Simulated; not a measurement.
Results of r²SCAN (PAW) for ZrSiO4 (I4₁/amd, No. 141).

Run with plane-wave cutoff 600 eV, 8×8×8 k mesh, scalar-relativistic PAW data made under PBE.

Cell (relaxed at this level):

```yaml
crystal:
  lattice:
    - [-3.31169, 3.31169, 2.99419]
    - [3.31169, -3.31169, 2.99419]
    - [3.31169, 3.31169, -2.99419]
  atoms:
    - { symbol: Zr, position: [0.75000, 0.25000, 0.50000] }
    - { symbol: Zr, position: [0.00000, 0.00000, 0.00000] }
    - { symbol: Si, position: [0.25000, 0.75000, 0.50000] }
    - { symbol: Si, position: [0.50000, 0.50000, 0.00000] }
    - { symbol: O, position: [0.13688, 0.32090, 0.81598] }
    - { symbol: O, position: [0.07090, 0.75492, 0.68402] }
    - { symbol: O, position: [0.50492, 0.32090, 0.18402] }
    - { symbol: O, position: [0.07090, 0.38688, 0.31598] }
    - { symbol: O, position: [0.61312, 0.92910, 0.68402] }
    - { symbol: O, position: [0.67910, 0.86312, 0.18402] }
    - { symbol: O, position: [0.24508, 0.92910, 0.31598] }
    - { symbol: O, position: [0.67910, 0.49508, 0.81598] }
```

Task: Predict the Voigt–Reuss–Hill bulk modulus, Voigt–Reuss–Hill shear modulus (Hill average), Young modulus and Poisson ratio.

Result: 
* **Voigt–Reuss–Hill bulk modulus**: 226 GPa
* **Voigt–Reuss–Hill shear modulus (Hill average)**: 107 GPa
* **Young modulus**: 276 GPa
* **Poisson ratio**: 0.297

Elastic constants are with the ions relaxed.
